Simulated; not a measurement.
Response to strain in Al3Ni

Base system: Al3Ni (space group Pnma, No. 62; a = 6.583 Å, b = 7.317 Å, c = 4.769 Å; non-magnetic; a cell from a computed database, its experimental status unchecked). Axes: x, y, z lie along a, b, c of the conventional cell.

Strains are applied to the cell and any free atomic positions relax; under biaxial strain the out-of-plane vector relaxes too; under stress the whole cell relaxes.

All numbers come from PBEsol (PAW; 420 eV plane waves; spin-orbit coupling left out).

Notes on the quantities. pressure: mean of the normal stresses, compression positive; energy relative to the base: free energy F.

```json
[
 {"change": "base", "pressure": "0.0 GPa", "energy relative to the base": "0 meV/atom", "volume per atom": "14.36 Å³"},
 {"change": "biaxial strain +0.84 %, plane normal [001], relaxed out of plane", "pressure": "-1.2 GPa", "energy relative to the base": "–", "volume per atom": "14.50 Å³"},
 {"change": "isotropic strain +5.05 %", "pressure": "-13.0 GPa", "energy relative to the base": "+106 meV/atom", "volume per atom": "16.64 Å³"},
 {"change": "uniaxial strain ε_xx = +1.29 %", "pressure": "-1.5 GPa", "energy relative to the base": "+1.4 meV/atom", "volume per atom": "14.54 Å³"},
 {"change": "uniaxial stress, 2 GPa compression along x", "pressure": "–", "energy relative to the base": "+1.4 meV/atom", "volume per atom": "14.28 Å³"}
]
```

Without a gap, meshes like the base's 6×5×8 leave anisotropic stresses uncertain by several tenths of a GPa, and small strain energies with them. Beyond what the load breaks, stability against distortions was not tested. Seeded moments were not kept for the base. The final runs are not spin-polarised.
